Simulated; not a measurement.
**Mg2Si: biaxial strain −3.83 %, plane normal [001], relaxed out of plane**

Base system: Mg$_{2}$Si (space group Fm-3m, No. 225; a = 6.3397 Å). Axes: x, y, z lie along the cube axes.

It is then changed as follows: compressive biaxial strain of 3.83 % in the plane normal to [001], as in epitaxy on a mismatched substrate; the out-of-plane cell vector and the atoms relax.

Method: r2SCAN, PAW, cutoff 500 eV, no spin-orbit coupling, earlier PAW set. k-mesh 9×9×9 (Γ-centred); smearing 0.05 eV (Fermi–Dirac).

| quantity | base | changed | shift |
|---|---|---|---|
| volume per atom | 21.23 Å³ | 19.94 Å³ | -1.29 Å³ |
| space group | Fm-3m (No. 225) | I4/mmm (No. 139) | – |
| shortest interatomic distance | 2.745 Å | 2.690 Å | -0.055 Å |
| energy relative to the base (free energy F) | 0 meV/atom | +30 meV/atom | +30 meV/atom |
| pressure (mean of the normal stresses, compression positive) | 0.00 GPa | 4.17 GPa | +4.161 GPa |
| band gap | 0.45 eV | 0.20 eV | -0.25 eV |
| gap character | – | indirect, Γ → X | – |
| smallest direct gap | 2.49 eV | 2.36 eV | -0.13 eV |
| valley order (the lowest conduction-band minima on the path, energy above the VBM, named in the base's zone) | X along ⟨100⟩ 0.45 eV; L along ⟨111⟩ 1.76 eV | X along [100] 0.20 eV; X along [001] 0.46 eV | – |
| out-of-plane strain | – | +1.53 % | – |
| ratio −ε⊥/ε∥ | – | 0.40 | – |
| mean in-plane stress (compression positive) | – | +6.2 GPa | – |

Cost of the whole job for the changed cell (relaxation, final SCF and bands): very roughly 30 core-seconds.

Whether these cells are dynamically stable was not tested. The zero or small gap of Mg2Si under biaxial strain −3.83 %, plane normal [001], relaxed out of plane can change with the level of theory. Labels are those of the standard path for the cell's own space group.
